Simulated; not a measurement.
```xyz
16
Lattice="0.0050 4.2364 4.2465 4.2153 0.0121 4.2395 4.2159 4.2299 0.0115" Properties=species:S:1:pos:R:3 pbc="T T T"
Ti    -0.0054    -0.0526     0.0060
Al     2.0935     2.1239     0.0031
Ti     2.1301     0.0016     2.1626
Al     4.2147     2.1212     2.1278
Ti    -0.0016     2.1216     2.2104
Ti     2.0888     4.2272     2.0914
Al     2.1359     2.1285     4.2386
Al     4.2087     4.2265     4.2422
N      2.1254     2.1280     2.1062
N      4.2046     4.2064     2.1466
N      4.2171     2.1828     4.1769
C      6.3181     4.2557     4.2429
N      2.1438     4.2535     4.2351
C      4.2250     6.3396     4.2604
C      4.2105     4.2362     6.3724
N      6.3079     6.3707     6.3625
```

Method: PBE (plane waves to 420 eV, PAW). Spin–orbit coupling is left out; the runs are not spin-polarised. Its k-point mesh 6×6×6, Fermi–Dirac width 0.05 eV.

Question: Give the composition and order of this alloy cell, and its volume and bond lengths.

Answer: A 16-atom cell of (Ti,Al)(N,C) started in the rock salt structure, site fractions Ti 0.500, Al 0.500, N 0.625, C 0.375, short-range order -0.17 in the first shell of the metal sites and -0.07 in that of the N/C sites (0 is random, a negative value favours unlike neighbours), space group P1 at the end.
volume per atom: 9.43 Å³
N–Ti bonds: 2.147 Å on average, from 2.098 to 2.274 (15)
Al–N bonds: 2.093 Å on average, from 2.045 to 2.132 (15)
C–Ti bonds: 2.086 Å on average, from 2.039 to 2.120 (9)
Al–C bonds: 2.118 Å on average, from 2.103 to 2.130 (9)
structure type: still a distorted rock salt, with six metal neighbours around each N and C
